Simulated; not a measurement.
The reference is Na in the bcc (W type) structure (space group Im-3m, No. 229; a = 4.173 Å; relaxed with 0.1 eV smearing). Axes: x, y, z lie along the cube axes.

The values are results of PBEsol, scalar-relativistic without spin-orbit coupling, not measurements.

Now apply this change: every lattice vector is stretched by 2.00 %; the atoms relax in the strained cell.

Q: Predict the stress tensor and what it implies for the stiffness.

A: Stress of the strained cell less that of the base (GPa, compression positive):
```
   -0.4     0.0     0.0
    0.0    -0.4     0.0
    0.0     0.0    -0.4
```

Then B = −ΔP/(ΔV/V₀) with ΔV/V₀ = 0.0612 gives secant stiffness values (nonlinear terms included at this strain): B ≈ 6.8 GPa.

Whether these cells are dynamically stable was not tested.
